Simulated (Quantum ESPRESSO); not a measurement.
## Quantum ESPRESSO run on BaMg2P2 (P-3m1, 5 atoms in the cell): self-consistent single point

Level of theory: PBEsol, GBRV 1.5 ultrasoft (PBESOL) pseudopotentials (plane waves; Quantum ESPRESSO).

The input file:

```fortran
&CONTROL
    calculation = 'scf'
    prefix = 'Ba(MgP)2'
    outdir = './tmp/'
    pseudo_dir = './'
    tprnfor = .true.
    tstress = .true.
/
&SYSTEM
    ibrav = 0
    nat = 5
    ntyp = 3
    ecutwfc = 40
    ecutrho = 200
    occupations = 'fixed'
    nbnd = 24
/
&ELECTRONS
    conv_thr = 1e-10
/
ATOMIC_SPECIES
Ba   137.3270  ba_pbesol_v1.uspp.F.UPF
Mg    24.3050  mg_pbesol_v1.4.uspp.F.UPF
P     30.9738  p_pbesol_v1.5.uspp.F.UPF
CELL_PARAMETERS {bohr}
   8.4306887457     0.0000000000     0.0000000000
  -4.2153443729     7.3011906252     0.0000000000
   0.0000000000     0.0000000000    14.6991609611
ATOMIC_POSITIONS {alat}
Ba    0.0000000000    0.0000000000    0.0000000000
Mg    0.5000000000    0.2886751346    0.6592985334
Mg    0.0000000000    0.5773502692    1.0842317290
P     0.5000000000    0.2886751346    1.2575212018
P     0.0000000000    0.5773502692    0.4860090606
K_POINTS {automatic}
6 6 3  0 0 0
```

Output (repeated stretches shortened):

```
     Message from routine setup:
     using ibrav=0 with symmetry is DISCOURAGED, use correct ibrav instead
     G-vector sticks info
     --------------------
     sticks:   dense  smooth     PW     G-vecs:    dense   smooth      PW
     Sum         967     769    235                43033    30803    4875

     bravais-lattice index     =            0
     lattice parameter (alat)  =       8.4307  a.u.
     unit-cell volume          =     904.7931 (a.u.)^3
     number of atoms/cell      =            5
     number of atomic types    =            3
     number of electrons       =        40.00
     number of Kohn-Sham states=           24
     kinetic-energy cutoff     =      40.0000  Ry
     charge density cutoff     =     200.0000  Ry
     scf convergence threshold =      1.0E-10
     mixing beta               =       0.7000
     number of iterations used =            8  plain     mixing
     Exchange-correlation= SLA  PW   PSX  PSC
                           (   1   4  10   8   0   0   0)

     crystal axes: (cart. coord. in units of alat)
               a(1) = (   1.000000   0.000000   0.000000 )
               a(2) = (  -0.500000   0.866025   0.000000 )
               a(3) = (   0.000000   0.000000   1.743530 )

     reciprocal axes: (cart. coord. in units 2 pi/alat)
               b(1) = (  1.000000  0.577350 -0.000000 )
               b(2) = (  0.000000  1.154701  0.000000 )
               b(3) = (  0.000000 -0.000000  0.573549 )

     ./ba_pbesol_v1.uspp.F.UPF
     Pseudo is Ultrasoft + core correction, Zval = 10.0
     Using radial grid of  907 points,  7 beta functions with:
     Q(r) pseudized with  6 coefficients,  rinner =    1.700   1.700   1.700
                                                       1.700   1.700   1.700
                                                       1.700

     ./mg_pbesol_v1.4.uspp.F.UPF
     Pseudo is Ultrasoft, Zval = 10.0
     Using radial grid of  821 points,  7 beta functions with:
     Q(r) pseudized with  8 coefficients,  rinner =    1.200   1.200   1.200
                                                       1.200   1.200

     ./p_pbesol_v1.5.uspp.F.UPF
     Pseudo is Ultrasoft + core correction, Zval =  5.0
     Using radial grid of  903 points,  6 beta functions with:
     Q(r) pseudized with  8 coefficients,  rinner =    1.300   1.300   1.300
                                                       1.300   1.300

     atomic species   valence    mass     pseudopotential
     Ba               10.00   137.32700     Ba( 1.00)
     Mg               10.00    24.30500     Mg( 1.00)
     P                 5.00    30.97380     P ( 1.00)

     12 Sym. Ops., with inversion, found

   Cartesian axes

     site n.     atom                  positions (alat units)
         1        Ba     tau(   1) = (   0.0000000   0.0000000   0.0000000  )
         2        Mg     tau(   2) = (   0.5000000   0.2886751   0.6592985  )
         3        Mg     tau(   3) = (   0.0000000   0.5773503   1.0842317  )
         4        P      tau(   4) = (   0.5000000   0.2886751   1.2575212  )
         5        P      tau(   5) = (   0.0000000   0.5773503   0.4860091  )

     number of k points=    17
                       cart. coord. in units 2pi/alat
        k(    1) = (   0.0000000   0.0000000   0.0000000), wk =   0.0185185
        k(    2) = (   0.0000000   0.0000000   0.1911830), wk =   0.0370370
        k(    3) = (   0.0000000   0.1924501   0.0000000), wk =   0.1111111
   [... 14 lines left out ...]

     Dense  grid:    43033 G-vectors     FFT dimensions: (  40,  40,  72)

     Smooth grid:    30803 G-vectors     FFT dimensions: (  36,  36,  60)

     Initial potential from superposition of free atoms

     starting charge      39.3854, renormalised to      40.0000

     negative rho (up, down):  9.831E-02 0.000E+00

     Self-consistent Calculation

     iteration #  1     ecut=    40.00 Ry     beta= 0.70
     Davidson diagonalization with overlap
     ethr =  1.00E-02,  avg # of iterations =  3.9

     negative rho (up, down):  9.191E-02 0.000E+00

     total energy              =    -351.51874497 Ry
     estimated scf accuracy    <       0.46464394 Ry

     iteration #  2     ecut=    40.00 Ry     beta= 0.70
     Davidson diagonalization with overlap
     ethr =  1.16E-03,  avg # of iterations =  3.4

     negative rho (up, down):  9.026E-02 0.000E+00

     total energy              =    -351.63848045 Ry
     estimated scf accuracy    <       0.27771208 Ry

     iteration #  3     ecut=    40.00 Ry     beta= 0.70
     Davidson diagonalization with overlap
     ethr =  6.94E-04,  avg # of iterations =  2.8

     negative rho (up, down):  8.990E-02 0.000E+00

     total energy              =    -351.69092330 Ry
     estimated scf accuracy    <       0.05039314 Ry

   [... 5 blocks of this kind left out ...]

     iteration #  9     ecut=    40.00 Ry     beta= 0.70
     Davidson diagonalization with overlap
     ethr =  2.35E-11,  avg # of iterations =  4.3

     negative rho (up, down):  8.922E-02 0.000E+00

     total energy              =    -351.70149623 Ry
     estimated scf accuracy    <          3.2E-09 Ry

     iteration # 10     ecut=    40.00 Ry     beta= 0.70
     Davidson diagonalization with overlap
     ethr =  7.94E-12,  avg # of iterations =  2.3

     negative rho (up, down):  8.922E-02 0.000E+00

     End of self-consistent calculation

          k = 0.0000 0.0000 0.0000 (  3851 PWs)   bands (ev):

   -69.2422 -69.2407 -36.2113 -36.2042 -36.2015 -36.2015 -36.1949 -36.1949
   -21.6620  -7.0465  -6.7204  -6.7204  -3.8595  -2.7884   2.3680   4.7605
     4.7605   5.4246   5.5108   5.5108   7.0719   7.9024   8.0392   8.8905

          k = 0.0000 0.0000 0.1912 (  3900 PWs)   bands (ev):

   -69.2422 -69.2407 -36.2113 -36.2042 -36.2015 -36.2015 -36.1949 -36.1949
   -21.6620  -7.0582  -6.7204  -6.7204  -3.6316  -3.0690   2.8412   4.3666
     4.9097   4.9097   5.2743   5.2743   7.6050   8.1429   8.6139   8.7101

   [... 15 blocks of this kind left out ...]

     highest occupied, lowest unoccupied level (ev):     5.5108    6.6297

!    total energy              =    -351.70149623 Ry
     estimated scf accuracy    <          7.5E-11 Ry

     The total energy is the sum of the following terms:
     one-electron contribution =    -238.82872861 Ry
     hartree contribution      =     123.13924586 Ry
     xc contribution           =     -72.54097128 Ry
     ewald contribution        =    -163.47104219 Ry

     convergence has been achieved in  10 iterations

     negative rho (up, down):  8.922E-02 0.000E+00

     Forces acting on atoms (cartesian axes, Ry/au):

     atom    1 type  1   force =     0.00000000    0.00000000    0.00000000
     atom    2 type  2   force =     0.00000000   -0.00000000   -0.00106173
     atom    3 type  2   force =     0.00000000   -0.00000000    0.00106173
     atom    4 type  3   force =     0.00000000    0.00000000    0.00316372
     atom    5 type  3   force =    -0.00000000   -0.00000000   -0.00316372

     Total force =     0.004719     Total SCF correction =     0.000027

     negative rho (up, down):  8.922E-02 0.000E+00
          total   stress  (Ry/bohr**3)                   (kbar)     P=      -39.51
  -0.00025730  -0.00000000   0.00000000          -37.85       -0.00        0.00
  -0.00000000  -0.00025730  -0.00000000           -0.00      -37.85       -0.00
   0.00000000   0.00000000  -0.00029105            0.00        0.00      -42.82

   JOB DONE.
```

The run converged in 10 iterations.

The starting cell comes from a database of computed structures (which also holds hypothetical and non-ambient phases and stackings), without a prior relaxation at this level. Its lattice was rescaled by a random factor within 2.5 % of one. With a pressure of about -4 GPa the cell is away from its equilibrium volume at this level.

Cost on one core of a shared machine: roughly 60 s.
